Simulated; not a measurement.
The parent structure is AlRu in the CsCl type structure (space group Pm-3m, No. 221; a = 3.004 Å). Axes: x, y, z lie along the cube axes.

All numbers come from PBE, scalar-relativistic without spin-orbit coupling.

Before the change:

The shortest interatomic distance is 260.1 pm.

It is then changed as follows: a free-standing slab of 3 layers (6 atoms, 2 a layer) is cut normal to [110], with 15 Å of vacuum and the in-plane cell held at bulk.

Q: What does the calculation give for the excess energy per area of both faces, shortest interatomic distance and change of the spacing d12 from its bulk value of 2.124 Å after the change?

A: The excess energy per area of both faces (slab less bulk energy over the cell's area: twice a surface energy) is 4.4 J/m² (uncertain by up to 0.08 J/m²); the shortest interatomic distance shrinks by 2.6 pm (260.1 pm → 257.5 pm); the change of the spacing d12 from its bulk value of 2.124 Å is -1.2 %.

Slab and bulk use different k-meshes, which limits the precision of the excess energy. Stability against distortions was not tested. The final runs are not spin-polarised.
